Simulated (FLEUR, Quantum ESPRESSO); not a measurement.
# One structure in several programs: CeO2 (Fm-3m, 3 atoms in the cell)

Self-consistent single point.

```
CeO2
1.0
    0.00000     2.71284     2.71284
    2.71284     0.00000     2.71284
    2.71284     2.71284     0.00000
Ce O
1 2
Direct
  0.00000   0.00000   0.00000
  0.25000   0.25000   0.25000
  0.75000   0.75000   0.75000
```

Shared settings, as Quantum ESPRESSO writes them: occupations = smearing; smearing = fd; degauss = 0.0036749 Ry; K_POINTS = automatic 6 6 6 0 0 0. Potentials and cutoffs stand in the table.

```json
[
 {"code": "Quantum ESPRESSO", "model": "PBE, SSSP 1.1.2 efficiency (PBE) pseudopotentials", "gap on the mesh (eV)": "2.043", "cutoff": "55 Ry"},
 {"code": "FLEUR", "model": "PBE, all-electron FLAPW (FLEUR), scalar-relativistic valence", "gap on the mesh (eV)": "2.097", "cutoff": "Kmax 4.5 1/bohr"}
]
```

Gaps are read on the mesh.

On Quantum ESPRESSO's run: spin-orbit coupling is off. The f electrons are in the valence without U or exact exchange, which can misplace them near the Fermi level. Spin-orbit terms, which matter for f shells, are left out.

The spread over the programs that give each value: gap on the mesh within 0.054 eV.

FLEUR treats all electrons, but the usual bases taken here (sphere radii, linearisation, local orbitals, empty states) were not tested for convergence, so the values are no reference for the others.

On the base mesh (9 9 9 0 0 0) the same programs gave: Quantum ESPRESSO pressure 4.41 GPa, gap on the mesh 1.994 eV; FLEUR gap on the mesh 2.048 eV.

The starting cell has typed, rounded lattice constants, without a prior relaxation at this level. Its lattice was rescaled by a random factor within 2.5 % of one.

Left out of this page: unnamed code (with a known weakness of the program); CP2K (on another mesh).
